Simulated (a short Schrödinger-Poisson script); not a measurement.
**Symmetric double-gate stack, ZrO2 on p-type Ge(111)**

Stack: symmetric double-gate stack, ZrO2 on p-type Ge(111), at 300 K.

```
layer  material  thickness (nm)  Na (cm⁻³)
-----  --------  --------------  ---------
1          ZrO2             7.9          -
2            Ge               2       2e17
3          ZrO2             7.9          -
```

Constants are typed, rounded textbook-type inputs, not results; the design itself was drawn at random and stands for no fabricated device. ZrO2: permittivity 25, conduction-band edge (eV) 1.4, gap (eV) 5.7, electron mass (mₑ) 0.3. Ge: permittivity 16, conduction-band edge (eV) 0, gap (eV) 0.664, Nv at 300 K (cm⁻³) 6e18.

Channel valleys (confinement mass, in-plane density-of-states mass, number): L1 1.59, 0.08, 1; L3 0.09, 0.34, 3. At the gates, both at one voltage, the conduction-band edge of layer 1 lies 1.68 eV − eVg above the Fermi level of the channel. Gaps are held at their typed values at every temperature. Mesh 0.03 nm at interfaces.

Solved with a short Schrödinger-Poisson script written for these runs: 1D Poisson equation in equilibrium, electrons quantum, Hartree (BenDaniel-Duke, 12 states a valley, the channel's in-plane mass for all, wave functions ending at the dielectric), parabolic valleys, classical holes, full ionisation, no traps, pinning or gate leakage.

```csv
Vg (V),electrons (cm⁻²),C (μF/cm²),L1 E0 (meV),L1 E1 (meV),L3 E0 (meV),L3 E1 (meV)
0,1.66e6,< 0.003,340.4,517.5,1325.6,-
0.1,7.93e7,< 0.003,240.4,417.5,1225.6,-
0.2,3.77e9,0.0236,140.5,317.6,1125.7,-
0.3,1.41e11,0.702,44.8,221.9,1030.1,-
0.4,1.10e12,2.19,-24.5,151.9,960.8,-
0.5,2.61e12,2.56,-76.3,99.0,908.9,-
0.6,4.26e12,2.74,-123.8,50.3,861.4,-
0.7,6.07e12,3.06,-166.6,6.5,818.7,-
0.8,8.07e12,3.32,-203.3,-31.4,782.0,-
0.9,1.02e13,3.43,-236.7,-65.9,748.6,-
1,1.23e13,3.46,-269.0,-99.4,-,-
```

Subbands count from the Fermi level; a dash marks a level above the dielectric's band edge. The capacitance is that of both gates.

Only the L valleys are kept; under strong confinement the Δ valleys of Ge fill too.
